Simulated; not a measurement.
Start from MgB2 (space group P6/mmm, No. 191; a = 3.0753 Å, c = 3.5248 Å; relaxed with 0.1 eV smearing). Axes: x lies along a and z along c of the hexagonal cell.

Computed with plane-wave PAW DFT at the PBE level (unnamed code 420 eV), no spin-orbit coupling.

Before the change:

```
Item                             Value
-----------------------------  -------
Shortest interatomic distance  1.776 Å
```

Modification: biaxial strain −1.50 %, plane normal [001], relaxed out of plane (Cartesian); in-plane vectors clamped, the third vector and the atoms free.

Question: Estimate the effect on the out-of-plane strain.

Answer: The out-of-plane strain is +0.36 %.

Question: Predict the new in-plane stress.

Answer: The mean in-plane stress (compression positive) amounts to +7.6 GPa.

Whether these cells are dynamically stable was not tested. All final runs are without spin polarisation.
